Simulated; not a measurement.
Mg2FeH6, pressure series

Take Mg$_{2}$FeH$_{6}$ (space group Fm-3m, No. 225; a = 6.359 Å; non-magnetic) as the base.

Cell and atoms are relaxed at each pressure.

Calculations: r2SCAN (plane waves to 500 eV, PAW, no spin-orbit coupling).

Candidates:
(a) pressure 18 GPa
(b) pressure 9 GPa
(c) pressure 1.8 GPa

Before the change:

| Property | Value |
|---|---|
| Band gap | 2.48 eV |

**Question.** Order them by band gap, lowest first.

**Answer.** (c) pressure 1.8 GPa (2.50 eV), (b) pressure 9 GPa (2.56 eV), (a) pressure 18 GPa (2.63 eV)

Load acts through the strain it causes; cell and atoms are relaxed under it. Whether these cells are dynamically stable was not tested. No other phases were tried under pressure. Seeded moments were not kept for the base. The final runs are not spin-polarised.

The program is a first-principles code.
